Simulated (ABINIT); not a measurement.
Worked example: relaxation of the atoms of zincblende InN (2 atoms in the cell; one is displaced at the start, which lowers the symmetry from F-43m to R3m; the stable phase of InN is wurtzite) in ABINIT.

Method: LDA (PW92), norm-conserving pseudopotentials (PseudoDojo nc-sr-04 LDA standard) (plane waves; ABINIT).

Input as run:

```
# InN, PseudoDojo nc-sr-04 LDA standard
pp_dirpath "./"
pseudos "In.upf, N.upf"
acell 3*1.0
rprim
         0.0000000000    4.6818909601    4.6818909601
         4.6818909601    0.0000000000    4.6818909601
         4.6818909601    4.6818909601   -0.0000000000
natom 2
ntypat 2
znucl 49 7
typat 1 2
xred
         0.0174770000    0.0174770000    0.0174770000
         0.2500000000    0.2500000000    0.2500000000
ecut 42
occopt 3
tsmear 0.00073499
nband 14
kptopt 1
ngkpt 6 6 6
nshiftk 1
shiftk 0 0 0
nstep 50
tolvrs 1.0e-10
ionmov 22
ntime 40
tolmxf 0.000389
prtwf 0
prtden 0
prtvol 1
```

Output (repeated stretches shortened):

```
--- !BeginCycle
solver: {iscf: 7, nstep: 50, nline: 4, wfoptalg: 0, }
tolerances: {tolvrs: 1.00E-10, }
...

     iter   Etot(hartree)      deltaE(h)  residm     vres2
 ETOT  1  -76.292366732130    -7.629E+01 2.825E-01 9.864E+02
 ETOT  2  -76.386797061630    -9.443E-02 2.158E-02 1.152E+03
 ETOT  3  -76.606981857642    -2.202E-01 6.257E-03 7.492E+00
 ETOT  4  -76.608018281556    -1.036E-03 1.616E-03 9.110E-01
 ETOT  5  -76.608141738116    -1.235E-04 2.163E-03 1.296E-01
   [... 3 lines left out ...]
 ETOT  9  -76.608161165003    -2.399E-10 1.127E-03 2.821E-08
 ETOT 10  -76.608161165010    -6.196E-12 5.030E-04 1.587E-09
 ETOT 11  -76.608161165009     3.126E-13 2.572E-04 1.834E-10
 ETOT 12  -76.608161165009     9.948E-14 1.066E-04 1.627E-13
 At SCF step   12       vres2   =  1.63E-13 < tolvrs=  1.00E-10 =>converged.

 Cartesian components of stress tensor (hartree/bohr^3)
  sigma(1 1)= -1.51234898E-05  sigma(3 2)= -2.00292339E-04
  sigma(2 2)= -1.51234898E-05  sigma(3 1)= -2.00292339E-04
  sigma(3 3)= -1.51234898E-05  sigma(2 1)= -2.00292339E-04

---OUTPUT-----------------------------------------------------------------------

 Cartesian coordinates (xcart) [bohr]
  1.63650816619335E-01  1.63650816619335E-01  1.63650816619335E-01
  2.34094548005000E+00  2.34094548005000E+00  2.34094548005000E+00
 Reduced coordinates (xred)
  1.74770000000000E-02  1.74770000000000E-02  1.74770000000000E-02
  2.50000000000000E-01  2.50000000000000E-01  2.50000000000000E-01
 Cartesian forces (fcart) [Ha/bohr]; max,rms= 2.36989E-02 2.36989E-02 (free atoms)
   [... lines left out ...]
 At Broyd/MD step   4, gradients are converged :
 Fermi (or HOMO) energy (hartree) =   0.20802   Average Vxc (hartree)=  -0.42434
total_energy        : -7.66133160479507E+01
   [... lines left out ...]
...

     1       -0.008721231181     -0.008721231181     -0.008721231181
     2        0.008721231181      0.008721231181      0.008721231181

-Cartesian components of stress tensor (GPa)         [Pressure= -1.4554E+00 GPa]
- sigma(1 1)=  1.45540113E+00  sigma(3 2)= -8.61628255E-03
- sigma(2 2)=  1.45540113E+00  sigma(3 1)= -8.61628255E-03
- sigma(3 3)=  1.45540113E+00  sigma(2 1)= -8.61628255E-03

 Calculation completed.
```

The run converged. 

Summary of the result:
Free energy E − TS: -2084.75 eV
Fermi level (on the code's own zero): 5.66 eV
Pressure: -1.46 GPa
Largest force (vector length): 0.003 eV/Å
Relaxation steps: 4

The starting cell has typed, rounded lattice constants, without a prior relaxation at this level. Its lattice was rescaled by up to half a per cent. For this run, on top of that: one atom moved by 0.15 angstrom. The relaxation keeps the symmetry of its start, so its end need not be a minimum. The run gives no clean gap (levels at the Fermi energy touch, overlap or are partly filled at this smearing), which alone does not show that the compound is a metal.

Cost on one core of a shared machine: roughly 4 min.
